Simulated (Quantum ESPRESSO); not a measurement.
## Quantum ESPRESSO run on LaCo₂ (Fd-3m, 6 atoms in the cell): self-consistent single point

Level of theory: LDA (PZ), GBRV 1.5 ultrasoft (LDA) pseudopotentials (plane waves; Quantum ESPRESSO).

This input was run:

```fortran
&CONTROL
  calculation = 'scf',
  prefix = 'laco2',
  outdir = './out',
  pseudo_dir = './',
  tprnfor = .true.,
  tstress = .true.,
/
&SYSTEM
  ibrav = 2,
  celldm(1) = 13.6026832821,
  nat = 6,
  ntyp = 2,
  ecutwfc = 50,
  ecutrho = 400,
  occupations = 'smearing',
  smearing = 'marzari-vanderbilt',
  degauss = 0.0036749,
/
&ELECTRONS
  conv_thr = 1.0d-10,
  mixing_beta = 0.5,
/
ATOMIC_SPECIES
La   138.9055  la_lda_v1.uspp.F.UPF
Co    58.9332  co_lda_v1.2.uspp.F.UPF
ATOMIC_POSITIONS {angstrom}
La   -5.3986725000    5.3986725000    5.3986725000
La   -3.5991150000    3.5991150000    3.5991150000
Co   -2.6993362500    2.6993362500    0.8997787500
Co   -0.8997787500    2.6993362500    2.6993362500
Co   -0.8997787500    0.8997787500    0.8997787500
Co   -2.6993362500    0.8997787500    2.6993362500
K_POINTS {automatic}
5 5 5  0 0 0
```

Output (repeated stretches shortened):

```
     G-vector sticks info
     --------------------
     sticks:   dense  smooth     PW     G-vecs:    dense   smooth      PW
     Sum        2539    1285    367                84787    30155    4645

     bravais-lattice index     =            2
     lattice parameter (alat)  =      13.6027  a.u.
     unit-cell volume          =     629.2363 (a.u.)^3
     number of atoms/cell      =            6
     number of atomic types    =            2
     number of electrons       =        90.00
     number of Kohn-Sham states=           54
     kinetic-energy cutoff     =      50.0000  Ry
     charge density cutoff     =     400.0000  Ry
     scf convergence threshold =      1.0E-10
     mixing beta               =       0.5000
     number of iterations used =            8  plain     mixing
     Exchange-correlation= SLA  PZ   NOGX NOGC
                           (   1   1   0   0   0   0   0)

     crystal axes: (cart. coord. in units of alat)
               a(1) = (  -0.500000   0.000000   0.500000 )
               a(2) = (   0.000000   0.500000   0.500000 )
               a(3) = (  -0.500000   0.500000   0.000000 )

     reciprocal axes: (cart. coord. in units 2 pi/alat)
               b(1) = ( -1.000000 -1.000000  1.000000 )
               b(2) = (  1.000000  1.000000  1.000000 )
               b(3) = ( -1.000000  1.000000 -1.000000 )

     ./la_lda_v1.uspp.F.UPF
     Pseudo is Ultrasoft + core correction, Zval = 11.0
     Using radial grid of  995 points,  8 beta functions with:
     Q(r) pseudized with  8 coefficients,  rinner =    1.700   1.700   1.700
                                                       1.700   1.700   1.700
                                                       1.700

     ./co_lda_v1.2.uspp.F.UPF
     Pseudo is Ultrasoft + core correction, Zval = 17.0
     Using radial grid of  863 points,  6 beta functions with:
     Q(r) pseudized with  8 coefficients,  rinner =    1.200   1.200   1.200
                                                       1.200   1.200

     atomic species   valence    mass     pseudopotential
     La               11.00   138.90550     La( 1.00)
     Co               17.00    58.93320     Co( 1.00)

     48 Sym. Ops., with inversion, found (24 have fractional translation)

   Cartesian axes

     site n.     atom                  positions (alat units)
         1        La     tau(   1) = (  -0.7500000   0.7500000   0.7500000  )
         2        La     tau(   2) = (  -0.5000000   0.5000000   0.5000000  )
         3        Co     tau(   3) = (  -0.3750000   0.3750000   0.1250000  )
         4        Co     tau(   4) = (  -0.1250000   0.3750000   0.3750000  )
         5        Co     tau(   5) = (  -0.1250000   0.1250000   0.1250000  )
         6        Co     tau(   6) = (  -0.3750000   0.1250000   0.3750000  )

     number of k points=    10  Marzari-Vanderbilt smearing, width (Ry)=  0.0037
                       cart. coord. in units 2pi/alat
        k(    1) = (   0.0000000   0.0000000   0.0000000), wk =   0.0160000
        k(    2) = (  -0.2000000   0.2000000  -0.2000000), wk =   0.1280000
        k(    3) = (  -0.4000000   0.4000000  -0.4000000), wk =   0.1280000
   [... 7 lines left out ...]

     Dense  grid:    84787 G-vectors     FFT dimensions: (  64,  64,  64)

     Smooth grid:    30155 G-vectors     FFT dimensions: (  48,  48,  48)

     Initial potential from superposition of free atoms

     starting charge      85.9427, renormalised to      90.0000

     negative rho (up, down):  1.724E-01 0.000E+00

     Self-consistent Calculation

     iteration #  1     ecut=    50.00 Ry     beta= 0.50
     Davidson diagonalization with overlap
     ethr =  1.00E-02,  avg # of iterations =  2.1

     total energy              =   -1292.90940817 Ry
     estimated scf accuracy    <     158.27649196 Ry

     iteration #  2     ecut=    50.00 Ry     beta= 0.50
     Davidson diagonalization with overlap
     ethr =  1.00E-02,  avg # of iterations =  6.9

     total energy              =   -1397.46315100 Ry
     estimated scf accuracy    <     326.01774643 Ry

     iteration #  3     ecut=    50.00 Ry     beta= 0.50
     Davidson diagonalization with overlap
     ethr =  1.00E-02,  avg # of iterations =  6.0

     total energy              =   -1396.64331202 Ry
     estimated scf accuracy    <      70.84228749 Ry

   [... 28 blocks of this kind left out ...]

     iteration # 32     ecut=    50.00 Ry     beta= 0.50
     Davidson diagonalization with overlap
     ethr =  1.17E-11,  avg # of iterations =  2.5

     negative rho (up, down):  9.367E-02 0.000E+00

     total energy              =   -1397.82015157 Ry
     estimated scf accuracy    <          4.2E-10 Ry

     iteration # 33     ecut=    50.00 Ry     beta= 0.50
     Davidson diagonalization with overlap
     ethr =  4.69E-13,  avg # of iterations =  3.7

     negative rho (up, down):  9.367E-02 0.000E+00

     End of self-consistent calculation

          k = 0.0000 0.0000 0.0000 (  3719 PWs)   bands (ev):

   -76.4166 -76.3877 -76.3877 -76.3877 -40.3967 -40.2232 -40.2232 -40.2232
   -40.0693 -40.0693 -40.0392 -40.0392 -40.0392 -39.9911 -39.9911 -39.9911
   -15.0435 -14.1247   0.7251   0.7251   0.7251   2.1387   2.1387   2.1387
    10.9765  13.8660  13.8660  13.8660  14.2319  15.1428  15.1428  15.8048
    15.8048  15.8048  15.8634  15.8634  16.6695  16.6695  16.6695  16.8592
    16.8592  16.8592  16.8871  16.8871  17.9209  17.9209  17.9209  17.9436
    18.3467  18.3467  18.3467  19.8248  19.8248  19.8248

          k =-0.2000 0.2000-0.2000 (  3765 PWs)   bands (ev):

   -76.4146 -76.3897 -76.3877 -76.3877 -40.3834 -40.2301 -40.2202 -40.2202
   -40.0663 -40.0663 -40.0461 -40.0390 -40.0390 -39.9974 -39.9974 -39.9911
   -14.9821 -14.1941   0.6584   0.6584   0.7002   2.1498   2.2282   2.2282
    11.4898  13.8343  13.8343  14.0171  14.4707  15.1891  15.1891  15.3279
    15.3279  15.4404  16.3198  16.3198  16.4684  16.6519  16.6519  16.8124
    16.8268  16.8268  16.8941  17.0226  17.0226  17.6209  17.6578  17.6578
    17.9206  18.5635  18.5635  19.7853  19.7853  20.1520

   [... 8 blocks of this kind left out ...]

     the Fermi energy is    17.1103 ev

!    total energy              =   -1397.82015157 Ry
     estimated scf accuracy    <          4.2E-12 Ry
     smearing contrib. (-TS)   =       0.00061336 Ry
     internal energy E=F+TS    =   -1397.82076493 Ry

     The total energy is F=E-TS. E is the sum of the following terms:
     one-electron contribution =    -821.47737467 Ry
     hartree contribution      =     468.33011278 Ry
     xc contribution           =    -227.27305570 Ry
     ewald contribution        =    -817.40044734 Ry

     convergence has been achieved in  33 iterations

     negative rho (up, down):  9.367E-02 0.000E+00

     Forces acting on atoms (cartesian axes, Ry/au):

     atom    1 type  1   force =     0.00000000    0.00000000    0.00000000
   [... zero for the other atoms too ...]

     Total force =     0.000000     Total SCF correction =     0.000000

     negative rho (up, down):  9.367E-02 0.000E+00
          total   stress  (Ry/bohr**3)                   (kbar)     P=      -76.06
  -0.00051702   0.00000000   0.00000000          -76.06        0.00        0.00
   0.00000000  -0.00051702  -0.00000000            0.00      -76.06       -0.00
   0.00000000  -0.00000000  -0.00051702            0.00       -0.00      -76.06

   JOB DONE.
```

The run converged in 33 iterations.

The starting cell comes from a database of computed structures (which also holds hypothetical and non-ambient phases and stackings), without a prior relaxation at this level. Spin polarisation is off. With a pressure of about -8 GPa the cell is away from its equilibrium volume at this level.

Cost on one core of a shared machine: roughly 7 min.
